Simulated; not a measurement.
# (CdSe)n/(MgTe)m (11-20) superlattices, wurtzite type

Atoms and period relaxed at a fixed in-plane lattice; gaps on the mesh and listed points. Materials are held in the type named, stable or not.

All values below come from PBE (plane waves to 420 eV, PAW). Spin–orbit coupling is left out; with elements this heavy it can move edges by tenths of an eV.

| n/m | in-plane lattice | period (Å) | PBE gap (eV) |
|---|---|---|---|
| 1/3 | CdSe | 9.43 | 1.83 |
| 3/3 | CdSe | 13.81 | 1.26 |
| 7/7 | CdSe | 32.31 | 0.94 |
| 2/6 | MgTe | 17.97 | 1.53 |
| 5/1 | MgTe | 12.74 | 0.45 |
